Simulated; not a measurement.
## SiO2 (C2/c, No. 15, 18 atoms in the cell; start mp-12787)

The numbers are results of r²SCAN (plane waves, PAW), not measurements.

Settings: plane-wave cutoff 500 eV, 10×10×6 k mesh (along the axes of the cell as run), Fermi–Dirac smearing 0.05 eV, scalar-relativistic PAW data made under PBE.

Cell (relaxed at this level):

```
O2Si
1.0
    6.89815    -2.43336     0.01851
    6.89815     2.43336     0.01851
   -5.48656     0.00000     6.76903
Si O
6 12
Direct
  0.41864   0.91464   0.65360
  0.58136   0.08536   0.34640
  0.08536   0.58136   0.84640
  0.91464   0.41864   0.15360
  0.96833   0.03167   0.25000
  0.03167   0.96833   0.75000
  0.71090   0.16066   0.31373
  0.28910   0.83934   0.68627
  0.83934   0.28910   0.18627
  0.16066   0.71090   0.81373
  0.26643   0.94462   0.43171
  0.73357   0.05538   0.56829
  0.05538   0.73357   0.06829
  0.94462   0.26643   0.93171
  0.22093   0.35521   0.31319
  0.77907   0.64479   0.68681
  0.64479   0.77907   0.18681
  0.35521   0.22093   0.81319
```

| Property | Value |
|---|---|
| band gap | 6.59 eV (on the SCF k mesh) |

Note: the relaxation could not lower the start's symmetry, so the cell can be a saddle point above a distorted one.

Static lattice: no zero-point or thermal effects.

Cost on a shared machine: about 20 core-minutes (a rough figure).

A start named mp-… is a Materials Project structure, which need not be a measured phase.

The program is a first-principles code.
